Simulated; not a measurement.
# Unnamed-code run on a (100) slab of AlN (cut from a parent of space group no. 186; 24 atoms in the cell): self-consistent single point

Level of theory: PBE, PAW files (plane waves; the unnamed code).

Input as run:

Unnamed-code input:
```yaml
crystal:
  lattice:
    - [3.147955, 0.000000, 0.000000]
    - [0.000000, 10.305598, 0.000000]
    - [0.000000, 0.000000, 17.269900]
  atoms:
    - { symbol: Al, position: [0.571979, 0.005046, 0.342163] }
    - { symbol: Al, position: [0.594388, 0.504765, 0.339331] }
    - { symbol: Al, position: [0.088651, 0.738421, 0.289310] }
    - { symbol: Al, position: [0.069074, 0.254418, 0.392584] }
    - { symbol: Al, position: [0.081961, -0.003705, 0.501127] }
    - { symbol: Al, position: [0.106573, 0.495276, 0.497720] }
    - { symbol: Al, position: [0.565334, 0.747442, 0.449458] }
    - { symbol: Al, position: [0.592396, 0.241736, 0.549941] }
    - { symbol: Al, position: [0.622383, -0.003074, 0.658098] }
    - { symbol: Al, position: [0.585702, 0.503056, 0.657066] }
    - { symbol: Al, position: [0.106668, 0.757084, 0.609050] }
    - { symbol: Al, position: [0.065793, 0.239800, 0.710657] }
    - { symbol: N, position: [0.605188, 0.815514, 0.337771] }
    - { symbol: N, position: [0.545326, 0.322037, 0.346118] }
    - { symbol: N, position: [0.068324, 0.580722, 0.292604] }
    - { symbol: N, position: [0.088110, 0.065335, 0.396984] }
    - { symbol: N, position: [0.064070, 0.813096, 0.504299] }
    - { symbol: N, position: [0.086273, 0.308261, 0.501520] }
    - { symbol: N, position: [0.595476, 0.559201, 0.454061] }
    - { symbol: N, position: [0.554217, 0.070472, 0.554200] }
    - { symbol: N, position: [0.598156, 0.814945, 0.659475] }
    - { symbol: N, position: [0.554111, 0.309534, 0.653276] }
    - { symbol: N, position: [0.072453, 0.552536, 0.594066] }
    - { symbol: N, position: [0.117389, 0.061861, 0.709109] }
basis:
  ecutwfc: 420.0
kpoints:
  mp_grid:
    grid: [7, 2, 1]
hamiltonian:
  xc: pbe
  pseudopotentials:
    paw: { folder: ./paw }
    kind: paw
scf:
  occupations:
    method: cold
    width: 0.2
output:
  forces: true
  eigenvalues: true
  stress: true
```

The program printed (abridged):

```
WARN dft: RAYON_NUM_THREADS=1 ignored (pool sized by the plan → 1); use --threads N
Pseudopotentials: kind: paw
Pseudopotential: Al, paw, valence charge 3
Pseudopotential: N, paw, valence charge 5
Crystal: 24 atoms, lattice volume = 560.262 Å³
Basis set: ecut = 420 eV, 10949 PW (Γ), exchange–correlation on 48×144×240 points (8 copies of the dense FFT grid, shifted against one another)
Bands: 72, of which v1, the nominal top of the filled ones, is band 48 counted from 1 (47 counted from 0)
Symmetry: 1 space group operations
Space group: P1 (ITA 1), of the structure as read, at distance tolerance 8.2e-5 Å
k-points: 8 of 14 (time reversal used)
Initial density: superposition of atomic densities (neutral atoms: chi_scale 0, normalization atom)
Initial wavefunctions: pseudopotential atomic-orbital guess
Eigensolver: davidson
Functional: x = pbe(κ = 0.804, μ = 0.2195149727645171), c = pbe(β = 0.06672455060314922)
SCF iter   1: F=—  HF=-11114.496808 eV  |F-HF|=—  |Δ(HF+E_count)|=         —  Δρ=1.24e-1  dr2=1.32e2  ethr=3.10e-3  ⟨swp⟩=11.4  Hψ=3413  notcnv=0  defer=1
all-band conjugate gradients solve this SCF's bands
preconditioner: auto → Resta (q_TF=auto, 2.033 Å⁻¹)
SCF iter   2: F=—  HF=-11081.658431 eV  |F-HF|=—  |Δ(HF+E_count)|=    3.28e1  S|Δr|=    0.00e0  Δρ=7.36e-2  dr2=5.30e1  ethr=3.10e-3  ⟨swp⟩=4.0  Hψ=1480  notcnv=0  defer=160
preconditioner: auto → LDOS
SCF iter   3: F=—  HF=-11078.026735 eV  |F-HF|=—  |Δ(HF+E_count)|=    3.63e0  S|Δr|=   1.07e-2  Δρ=2.03e-2  dr2=6.37e0  ethr=3.10e-3  ⟨swp⟩=3.9  Hψ=1139  notcnv=0  defer=120
SCF iter   4: F=—  HF=-11077.346141 eV  |F-HF|=—  |Δ(HF+E_count)|=   6.82e-1  S|Δr|=   1.02e-2  Δρ=1.11e-2  dr2=4.04e0  ethr=3.10e-3  ⟨swp⟩=4.8  Hψ=1259  notcnv=0  defer=145
SCF iter   5: F=—  HF=-11076.878676 eV  |F-HF|=—  |Δ(HF+E_count)|=   4.67e-1  S|Δr|=    0.00e0  Δρ=6.08e-3  dr2=5.88e-1  ethr=3.10e-3  ⟨swp⟩=3.0  Hψ=654  notcnv=0  defer=145
SCF iter   6: F=—  HF=-11076.801557 eV  |F-HF|=—  |Δ(HF+E_count)|=   7.71e-2  S|Δr|=    0.00e0  Δρ=3.19e-3  dr2=1.78e-1  ethr=6.12e-4  ⟨swp⟩=2.9  Hψ=742  notcnv=0  defer=136
SCF iter   7: F=—  HF=-11076.780429 eV  |F-HF|=—  |Δ(HF+E_count)|=   2.11e-2  S|Δr|=    0.00e0  Δρ=1.35e-3  dr2=3.11e-2  ethr=1.86e-4  ⟨swp⟩=2.5  Hψ=678  notcnv=0  defer=136
SCF iter   8: F=—  HF=-11076.776562 eV  |F-HF|=—  |Δ(HF+E_count)|=   3.87e-3  S|Δr|=    0.00e0  Δρ=6.53e-4  dr2=4.29e-3  ethr=3.24e-5  ⟨swp⟩=2.5  Hψ=802  notcnv=0  defer=136
SCF iter   9: F=—  HF=-11076.776703 eV  |F-HF|=—  |Δ(HF+E_count)|=   1.42e-4  S|Δr|=    0.00e0  Δρ=4.49e-4  dr2=1.64e-3  ethr=4.47e-6  ⟨swp⟩=2.2  Hψ=720  notcnv=0  defer=136
SCF iter  10: F=—  HF=-11076.776687 eV  |F-HF|=—  |Δ(HF+E_count)|=   1.64e-5  S|Δr|=    0.00e0  Δρ=3.14e-4  dr2=7.10e-4  ethr=1.71e-6  ⟨swp⟩=2.0  Hψ=740  notcnv=0  defer=136
SCF iter  11: F=—  HF=-11076.776690 eV  |F-HF|=—  |Δ(HF+E_count)|=   3.13e-6  S|Δr|=    0.00e0  Δρ=1.54e-4  dr2=1.49e-4  ethr=7.40e-7  ⟨swp⟩=2.0  Hψ=758  notcnv=0  defer=136
SCF iter  12: F=—  HF=-11076.776705 eV  |F-HF|=—  |Δ(HF+E_count)|=   1.55e-5  S|Δr|=    0.00e0  Δρ=8.93e-5  dr2=4.78e-5  ethr=1.55e-7  ⟨swp⟩=2.6  Hψ=771  notcnv=0  defer=136
SCF iter  13: F=—  HF=-11076.776905 eV  |F-HF|=—  |Δ(HF+E_count)|=   2.00e-4  S|Δr|=    0.00e0  Δρ=5.29e-5  dr2=1.83e-5  ethr=4.98e-8  ⟨swp⟩=2.0  Hψ=828  notcnv=0  defer=136
SCF iter  14: F=—  HF=-11076.776906 eV  |F-HF|=—  |Δ(HF+E_count)|=   7.06e-7  S|Δr|=    0.00e0  Δρ=2.35e-5  dr2=3.11e-6  ethr=1.90e-8  ⟨swp⟩=2.0  Hψ=724  notcnv=0  defer=136
SCF iter  15: F=—  HF=-11076.776907 eV  |F-HF|=—  |Δ(HF+E_count)|=   1.24e-6  S|Δr|=    0.00e0  Δρ=8.71e-6  dr2=6.21e-7  ethr=3.24e-9  ⟨swp⟩=2.5  Hψ=802  notcnv=0  defer=137
SCF iter  16: F=—  HF=-11076.776907 eV  |F-HF|=—  |Δ(HF+E_count)|=   2.18e-8  S|Δr|=    0.00e0  Δρ=4.36e-6  dr2=1.84e-7  ethr=6.47e-10  ⟨swp⟩=2.4  Hψ=754  notcnv=0  defer=137
SCF iter  17: F=-11076.776907 eV  HF=-11076.776907 eV  |F-HF|=2.31e-8  |Δ(HF+E_count)|=   7.12e-9  S|Δr|=    0.00e0  Δρ=1.96e-6  dr2=3.60e-8  ethr=1.04e-10  ⟨swp⟩=28.0  Hψ=4901  notcnv=0
SCF 1 converged in 17 iterations: F = -11076.776907 eV  dr2 = 3.60e-8
SCF converged after 17 iterations
Stability not checked (fill_not_monotonic)
Free energy (F): -11076.776907 eV
Harris-Foulkes:  -11076.776907 eV  (|F-HF|=2.31e-8)
Internal energy: -11076.846695 eV  (E = F + TS)
E sigma→0 (E₀):  -11076.800170 eV
Entropy (-TS):   0.069787 eV (2.908 meV/atom)
Fermi energy:    1.095434 eV
Step filling:    the computed levels leave a gap of 0.0124 eV = 0.1 smearing widths
--- Per-component energies (eV) ---
  E_band       = -446.601613
  E_kinetic    = 1827.265092
  E_local      = -23743.225760  (includes V_loc(G=0)·N_el)
  E_nonlocal   = 535.415217
  E_hartree    = 11237.008071
  E_xc         = -1168.545835
  E_vxc        = -1256.970100  (∫ρ·V_xc dr)
  E_paw        = -7168.467012  (= ΣΔE_a)
  E_vpaw       = -283.105163  (= ΣTr[D̂ρ^β])
  E_aug_tail   = 0.010417  (compensation charges beyond the density's cutoff)
  E_ewald      = 7403.693115
  E_smearing   = 0.069787  (= −TS)
  E_closure    = -0.000000  (closes the sum)
  Σ components = -11076.776907   (vs F -11076.776907, Δ=0.00e0)
--- Forces (eV/Å), atoms counted from 1 ---
  atom   1  Al     0.61498779    -0.19185984     2.27003648
  atom   2  Al    -0.93431859    -0.33971446    -0.86217260
  atom   3  Al     0.52427777     3.74186288     1.89051547
  atom   4  Al    -0.73483500     1.03924916    -0.41287307
  atom   5  Al    -0.57109273     0.97559479     1.02551856
  atom   6  Al    -0.67475886    -1.23343034    -1.35217432
  atom   7  Al     0.38442375    -0.54522516     0.80642140
  atom   8  Al    -0.39094027     1.96102658    -0.75214943
  atom   9  Al    -0.63636096     0.14547143     2.11449088
  atom  10  Al    -0.32440497    -0.48325615    -3.45635335
  atom  11  Al    -0.70645084    -0.54367412     1.23365199
  atom  12  Al     0.08207054    -1.48779325    -2.65440260
  atom  13  N     -0.90652338     1.42750351    -1.28890778
  atom  14  N      1.24435661    -0.63982553     0.78039522
  atom  15  N      0.75453748    -4.56100957     0.87233705
  atom  16  N     -0.63259866    -0.65829131    -1.83087384
  atom  17  N      0.39164141     0.02177548    -2.06156529
  atom  18  N      0.05632663    -0.14170570    -0.11741289
  atom  19  N      0.25941207     1.08653695    -1.83774798
  atom  20  N      1.05360916    -3.05753109    -0.93972461
  atom  21  N      0.39691022    -1.00280666    -1.65998975
  atom  22  N      0.60373141     1.48928065     3.52109983
  atom  23  N      0.44626780     1.78812944     5.44086132
  atom  24  N     -0.30025744     1.20957176    -0.72898384
  max |Σ_I F_I| component: 1.21e-4 eV/Å
--- Stress (GPa, compression-positive) ---
       -3.462447       0.539040      -0.896865
        0.539038      -2.454507       0.212524
       -0.896851       0.212519      -2.619242
  P = ⅓ Tr σ = -2.8454 GPa (-28.454 kbar)
  The stress holds the Pulay correction. Without it, at fixed plane waves, as pw.x and ABINIT print it: P = -2.9620 GPa
--- Band table (eV; the first three rows and the last of 8) ---
  k-point 0: bands = ["-14.6836", "-14.2155", "-13.9437", "-13.6699", "-13.4252", "-13.0858", "-12.7507", "-12.4487", "-12.1488", "-11.8435", "-11.4739", "-11.2601", "-5.4076", "-5.3218", "-4.9779", "-4.5961", "-4.4099", "-4.0648", "-3.6921", [...]
  k-point 1: bands = ["-14.6359", "-14.3010", "-13.9108", "-13.8049", "-13.2420", "-13.0256", "-12.7706", "-12.5408", "-12.1415", "-11.8023", "-11.5037", "-11.2853", "-5.2173", "-5.0678", "-5.0083", "-4.6656", "-4.3836", "-4.3027", "-4.0144", [...]
  k-point 2: bands = ["-14.5218", "-14.0658", "-13.8138", "-13.5451", "-13.2963", "-12.9668", "-12.6592", "-12.3567", "-12.0653", "-11.7278", "-11.3933", "-11.1900", "-5.2071", "-5.1451", "-4.8129", "-4.4469", "-4.2408", "-4.0223", "-3.7012", [...]
  k-point 7: bands = ["-13.5976", "-13.3669", "-13.1664", "-12.9660", "-12.6019", "-12.4721", "-12.3164", "-12.0657", "-11.7507", "-11.1363", "-11.0437", "-10.9585", "-5.3586", "-5.1250", "-4.8802", "-4.7688", "-4.6964", "-4.5805", "-4.3344", [...]
```

The run converged in 17 iterations.

The starting cell was generated: these elements placed on a structure prototype, without a prior relaxation; its layers are stacked in the 4H order (ABAC), not in that of wurtzite, the stable phase of AlN, which has the same space group. The slab is cut from that crystal, and its faces are unrelaxed. Its atoms were displaced at random. Spin polarisation is off, though cut faces can carry moments; the levels on this mesh leave a gap of only 0.012 eV, far below the smearing width of 0.2 eV. Forces in this geometry exceed 1 eV/Å.
